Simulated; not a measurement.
**Unnamed-code run on a four-layer slab of two MoSe₂ sheets between two MoS₂ sheets, with vacuum (overall MoSeS, P-3m1, 12 atoms in the cell): self-consistent single point**

Computed with PBEsol, default PAW files made with PBE (plane waves; the unnamed code).

Input as run:

Unnamed-code input:
```yaml
# MoSeS
crystal:
  lattice:
    - [3.25004000, 0.00000000, 0.00000000]
    - [-1.62502000, 2.81461700, 0.00000000]
    - [0.00000000, 0.00000000, 35.86214000]
  atoms:
    - { symbol: Mo, position: [0.33333300, 0.66666700, 0.71867000] }
    - { symbol: Mo, position: [0.66666700, 0.33333300, 0.28133000] }
    - { symbol: Mo, position: [0.33333300, 0.66666700, 0.09461000] }
    - { symbol: Mo, position: [0.66666700, 0.33333300, 0.90539000] }
    - { symbol: Se, position: [0.33333300, 0.66666700, 0.95220000] }
    - { symbol: Se, position: [0.66666700, 0.33333300, 0.04780000] }
    - { symbol: Se, position: [0.66666700, 0.33333300, 0.14142000] }
    - { symbol: Se, position: [0.33333300, 0.66666700, 0.85858000] }
    - { symbol: S, position: [0.33333300, 0.66666700, 0.32402000] }
    - { symbol: S, position: [0.66666700, 0.33333300, 0.67598000] }
    - { symbol: S, position: [0.66666700, 0.33333300, 0.76138000] }
    - { symbol: S, position: [0.33333300, 0.66666700, 0.23862000] }
basis:
  ecutwfc: 420.0 eV
kpoints:
  mp_grid: { grid: [6, 6, 1] }
hamiltonian:
  xc: pbesol
  pseudopotentials: { kind: paw }
scf:
  occupations: { method: fixed }
output:
  forces: true
  eigenvalues: true
  stress: true
```

Output, abridged:

```
WARN the atoms were moved onto the symmetric positions of the space group found under crystal.symmetry.tolerance 1.0e-5 (fractional …
WARN dft: RAYON_NUM_THREADS=1 ignored (pool sized by the plan → 1); use --threads N
Pseudopotentials: kind: paw
Pseudopotential: Mo, paw, valence charge 14
Pseudopotential: Se, paw, valence charge 16
Pseudopotential: S, paw, valence charge 6
Crystal: 12 atoms, lattice volume = 328.053 Å³
Basis set: ecut = 420 eV, 6539 PW (Γ), exchange–correlation on 48×48×480 points (8 copies of the dense FFT grid, shifted against one another)
Bands: 87, of which v1, the nominal top of the filled ones, is band 72 counted from 1 (71 counted from 0)
Symmetry: 12 space group operations
Space group: P-3m1 (ITA 164), of the structure as read, at distance tolerance 6.9e-5 Å
k-points: 7 of 36
PAW frozen core: Mo, regenerated for the run's functional, and the local potential with it
PAW frozen core: Se, regenerated for the run's functional, and the local potential with it
PAW frozen core: S, regenerated for the run's functional, and the local potential with it
Initial density: superposition of atomic densities (neutral atoms: chi_scale 0, normalization atom), corrected by the library's trained network
Initial wavefunctions: pseudopotential atomic-orbital guess
Eigensolver: davidson
Functional: x = pbesol(κ = 0.804, μ = 0.12345679012345678), c = pbesol(β = 0.046)
SCF iter   1: F=—  HF=-44836.151536 eV  |F-HF|=—  |Δ(HF+E_count)|=         —  Δρ=5.49e-3  dr2=1.06e-1  ethr=1.77e-3  ⟨swp⟩=5.1  Hψ=2052  notcnv=0  defer=71
all-band conjugate gradients solve this SCF's bands
preconditioner: auto → Resta (q_TF=auto, 2.378 Å⁻¹)
SCF iter   2: F=—  HF=-44836.150824 eV  |F-HF|=—  |Δ(HF+E_count)|=   7.12e-4  Δρ=2.83e-3  dr2=2.61e-2  ethr=7.34e-5  ⟨swp⟩=2.6  Hψ=958  notcnv=0  defer=89
SCF iter   3: F=—  HF=-44836.152918 eV  |F-HF|=—  |Δ(HF+E_count)|=   2.09e-3  Δρ=1.53e-3  dr2=6.67e-3  ethr=1.81e-5  ⟨swp⟩=2.4  Hψ=779  notcnv=0  defer=89
SCF iter   4: F=—  HF=-44836.153711 eV  |F-HF|=—  |Δ(HF+E_count)|=   7.92e-4  Δρ=3.32e-4  dr2=1.15e-3  ethr=4.63e-6  ⟨swp⟩=2.6  Hψ=827  notcnv=0  defer=89
SCF iter   5: F=—  HF=-44836.153594 eV  |F-HF|=—  |Δ(HF+E_count)|=   1.16e-4  Δρ=1.72e-4  dr2=4.01e-4  ethr=8.02e-7  ⟨swp⟩=2.0  Hψ=717  notcnv=0  defer=84
SCF iter   6: F=—  HF=-44836.153535 eV  |F-HF|=—  |Δ(HF+E_count)|=   5.91e-5  Δρ=1.05e-4  dr2=1.26e-4  ethr=2.79e-7  ⟨swp⟩=2.3  Hψ=730  notcnv=0  defer=70
SCF iter   7: F=—  HF=-44836.153526 eV  |F-HF|=—  |Δ(HF+E_count)|=   8.72e-6  Δρ=6.25e-5  dr2=2.59e-5  ethr=8.75e-8  ⟨swp⟩=2.9  Hψ=762  notcnv=0  defer=69
SCF iter   8: F=—  HF=-44836.153287 eV  |F-HF|=—  |Δ(HF+E_count)|=   2.39e-4  Δρ=2.41e-5  dr2=4.73e-6  ethr=1.80e-8  ⟨swp⟩=2.1  Hψ=826  notcnv=0  defer=64
SCF iter   9: F=—  HF=-44836.153287 eV  |F-HF|=—  |Δ(HF+E_count)|=   9.11e-8  Δρ=8.39e-6  dr2=5.44e-7  ethr=3.29e-9  ⟨swp⟩=2.1  Hψ=797  notcnv=0  defer=64
SCF iter  10: F=—  HF=-44836.153287 eV  |F-HF|=—  |Δ(HF+E_count)|=   1.00e-7  Δρ=3.65e-6  dr2=2.04e-7  ethr=3.78e-10  ⟨swp⟩=2.0  Hψ=756  notcnv=0  defer=64
SCF iter  11: F=-44836.153287 eV  HF=-44836.153287 eV  |F-HF|=3.82e-8  |Δ(HF+E_count)|=   5.85e-9  Δρ=2.07e-6  dr2=5.26e-8  ethr=6.94e-11  ⟨swp⟩=13.6  Hψ=3043  notcnv=0
SCF 1 converged in 11 iterations: F = -44836.153287 eV  dr2 = 5.26e-8
SCF converged after 11 iterations
Free energy (F): -44836.153287 eV
Harris-Foulkes:  -44836.153287 eV  (|F-HF|=3.82e-8)
Internal energy: -44836.153287 eV  (E = F + TS)
E sigma→0 (E₀):  -44836.153287 eV
Fermi energy:    6.325989 eV
--- Per-component energies (eV) ---
  E_band       = -2706.554407
  E_kinetic    = 2665.578971
  E_local      = -166568.813170  (includes V_loc(G=0)·N_el)
  E_nonlocal   = -1677.302982
  E_hartree    = 82130.249191
  E_xc         = -1528.692967
  E_vxc        = -1657.344718  (∫ρ·V_xc dr)
  E_paw        = -22383.096422  (= ΣΔE_a)
  E_vpaw       = 270.842107  (= ΣTr[D̂ρ^β])
  E_aug_tail   = -0.002249  (compensation charges beyond the density's cutoff)
  E_ewald      = 62520.807544
  E_core_change = 5.118796  (= ΣΔE_core)
  E_smearing   = -0.000000  (= −TS)
  E_closure    = 0.000000  (closes the sum)
  Σ components = -44836.153287   (vs F -44836.153287, Δ=0.00e0)
--- Forces (eV/Å), atoms counted from 1 ---
  atom   1  Mo     0.00000000    -0.00000000    -0.00353253
  atom   2  Mo     0.00000000     0.00000000     0.00353253
  atom   3  Mo    -0.00000000     0.00000000     0.01221855
  atom   4  Mo    -0.00000000    -0.00000000    -0.01221855
  atom   5  Se    -0.00000000     0.00000000    -0.10067472
  atom   6  Se     0.00000000    -0.00000000     0.10067472
  atom   7  Se    -0.00000000    -0.00000000    -0.11079828
  atom   8  Se     0.00000000     0.00000000     0.11079828
  atom   9  S     -0.00000000     0.00000000    -0.15709033
  atom  10  S      0.00000000    -0.00000000     0.15709033
  atom  11  S      0.00000000    -0.00000000    -0.11831722
  atom  12  S      0.00000000     0.00000000     0.11831722
  max |Σ_I F_I| component: 1.39e-17 eV/Å
--- Stress (GPa, compression-positive) ---
       -2.815766       0.000000      -0.000000
        0.000000      -2.815766      -0.000000
       -0.000000       0.000000      -1.099068
  P = ⅓ Tr σ = -2.2435 GPa (-22.435 kbar)
  The stress holds the Pulay correction. Without it, at fixed plane waves, as pw.x and ABINIT print it: P = -2.2550 GPa
--- Band table (eV; the first three rows and the last of 7) ---
  k-point 0: bands = ["-55.1895", "-55.1895", "-54.3901", "-54.3901", "-41.1300", "-41.1300", "-41.1300", "-41.1300", "-41.1265", "-41.1265", "-41.1265", "-41.1265", "-41.0918", "-41.0918", "-41.0917", "-41.0917", "-41.0872", "-41.0872", "-41.0872", [...]
  k-point 1: bands = ["-55.1823", "-55.1823", "-54.3830", "-54.3830", "-41.1299", "-41.1299", "-41.1287", "-41.1287", "-41.1265", "-41.1265", "-41.1252", "-41.1252", "-41.0921", "-41.0921", "-41.0919", "-41.0918", "-41.0876", "-41.0876", "-41.0873", [...]
  k-point 2: bands = ["-55.1679", "-55.1679", "-54.3688", "-54.3688", "-41.1299", "-41.1299", "-41.1264", "-41.1264", "-41.1262", "-41.1261", "-41.1227", "-41.1227", "-41.0929", "-41.0929", "-41.0923", "-41.0922", "-41.0884", "-41.0884", "-41.0876", [...]
  k-point 6: bands = ["-55.1571", "-55.1571", "-54.3582", "-54.3582", "-41.1273", "-41.1273", "-41.1268", "-41.1268", "-41.1236", "-41.1236", "-41.1234", "-41.1234", "-41.0935", "-41.0933", "-41.0927", "-41.0927", "-41.0887", "-41.0887", "-41.0880", [...]
```

The run converged in 11 iterations.

The starting cell comes from a database of computed structures (which also holds hypothetical and non-ambient phases and stackings), without a prior relaxation at this level. The unnamed code's pressure includes its estimate of the finite-basis (Pulay) stress. Stress and pressure are averaged over the whole cell, vacuum included, so they depend on the vacuum's thickness and aren't those of a bulk crystal.
